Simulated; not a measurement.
Worked example: self-consistent single point of FeGe₂ (I4, 6 atoms in the cell) in the unnamed code.

Level of theory: LDA (PW92), default PAW files made with PBE (plane waves; the unnamed code).

```xyz
6
Lattice="-2.9448 2.9448 2.4391 2.9448 -2.9448 2.4391 2.9448 2.9448 -2.4391" Properties=species:S:1:pos:R:3 pbc="T T T"
Fe     0.0000     0.0000     3.7087
Fe     0.0000     0.0000     1.2196
Ge     3.8570     0.9122     0.0000
Ge    -0.9122     2.0325     2.4391
Ge     2.0325     0.9122     2.4391
Ge     0.9122     2.0325     0.0000
```
Moments meant for the start (each program seeds them in its own way; μB, in the order of the atoms Fe Fe Ge Ge Ge Ge): 4.0 4.0 0.0 0.0 0.0 0.0.

Reference input (self-consistent single point, DFT, LDA (PW92), plane waves, default PAW files made with PBE): basis.ecutwfc = 30.9 Ry; kpoints.mp_grid.grid = 5 5 5; hamiltonian.xc = lda; hamiltonian.pseudopotentials = {kind: paw} (the program's default PAW files); magnetization.spin_polarized = true; scf.occupations.method = gaussian; scf.occupations.width = 0.0073 Ry. This run's input differs from it in these lines:

Unnamed-code input:
```diff
@@ -17,3 +17,3 @@
   mp_grid:
-    grid: [5, 5, 5]
+    grid: [7, 7, 7]
 hamiltonian:
@@ -27,3 +27,3 @@
     method: gaussian
-    width: 0.0073 Ry
+    width: 0.0037 Ry
 output:
```

The program printed (abridged):

```
SCF iter   1: F=—  HF=-25703.926907 eV  |F-HF|=—  |Δ(HF+E_count)|=         —  Δρ=1.53e-1 (↑1.53e-1 ↓1.15e-1)  dr2=2.07e0  dr2_m=1.36e1  M=2.796 μB ∫|m|=3.415 μB  β_m=0.30  ethr=2.34e-3  ⟨swp⟩=1.4  Hψ=26214  notcnv=0
Mixer restart at iter 1: flushing history
all-band conjugate gradients solve this SCF's bands
preconditioner: auto → Kerker (q_TF=auto, 2.746 Å⁻¹)
spin=Collinear: Kerker preconditioning applied to the charge; magnetization (m = ρ↑ − ρ↓) channel mixes plain (no charge-response kernel on spin).
   [... lines left out ...]
SCF iter  12: F=—  HF=-25703.673178 eV  |F-HF|=—  |Δ(HF+E_count)|=   2.11e-8  Δρ=6.86e-6 (↑2.15e-6 ↓6.86e-6)  dr2=6.68e-8  dr2_m=5.74e-9  M=2.195 μB ∫|m|=2.654 μB  β_m=0.87  ethr=4.24e-9  ⟨swp⟩=2.0  Hψ=6881  notcnv=0  defer=673
SCF iter  13: F=-25703.673178 eV  HF=-25703.673178 eV  |F-HF|=5.32e-8  |Δ(HF+E_count)|=   1.10e-9  Δρ=4.72e-6 (↑2.54e-6 ↓4.72e-6)  dr2=5.51e-8  dr2_m=1.01e-9  M=2.195 μB ∫|m|=2.654 μB  ethr=7.59e-11  ⟨swp⟩=7.3  Hψ=24398  notcnv=0
SCF 1 converged in 13 iterations: F = -25703.673178 eV  dr2 = 5.51e-8
Magnetization: 2.1952 μB (45.0976 up, 42.9024 down)
Absolute magnetization: 2.6557 μB (∫|ρ↑−ρ↓|, with the PAW one-centre terms)
Spin contamination: 0.0772 ħ² per cell (⟨S²⟩ above its minimum at these occupations)
   [... lines left out ...]
Free energy (F): -25703.673178 eV
Internal energy: -25703.669868 eV  (E = F + TS)
E sigma→0 (E₀):  -25703.671523 eV
Entropy (-TS):   -0.003310 eV (-0.552 meV/atom)
Fermi energy:    15.046317 eV
--- Forces (eV/Å), atoms counted from 1 ---
  atom   1  Fe     0.00000000    -0.00000000    -0.41958463
   [... lines left out ...]
  atom   6  Ge     0.21523829    -0.09293966     0.03705324
--- Stress (GPa, compression-positive) ---
       -8.818306      -0.000000      -0.000000
        0.000000      -8.818306      -0.000000
       -0.000000      -0.000000      -5.672878
  P = ⅓ Tr σ = -7.7698 GPa (-77.698 kbar)
  The stress holds the Pulay correction. Without it, at fixed plane waves, as pw.x and ABINIT print it: P = -7.8489 GPa
```

The run converged in 13 iterations. Against the reference run the free energy goes up by 7.1 meV/atom, the pressure goes from -8.15 to -7.77 GPa, the largest force, on the displaced Fe atom, moves little (0.417 to 0.420 eV/Å), but the forces on the Ge atoms change much more (their largest component goes from 0.300 to 0.215 eV/Å), and the size of the net moment moves little (0.34 to 0.37 μB/atom).

The starting cell comes from a database of computed structures (which also holds hypothetical and non-ambient phases and stackings), without a prior relaxation at this level. Its lattice was rescaled by up to half a per cent. One atom was moved a little off its site on purpose. The magnetic order is ferromagnetic, as reached from the typed start; others were not searched systematically, and real FeGe₂ is antiferromagnetic at low temperature. With a pressure of about -8 GPa the cell is away from its equilibrium volume at this level. The unnamed code's pressure includes its estimate of the finite-basis (Pulay) stress.

Cost on one core of a shared machine: roughly 90 s.
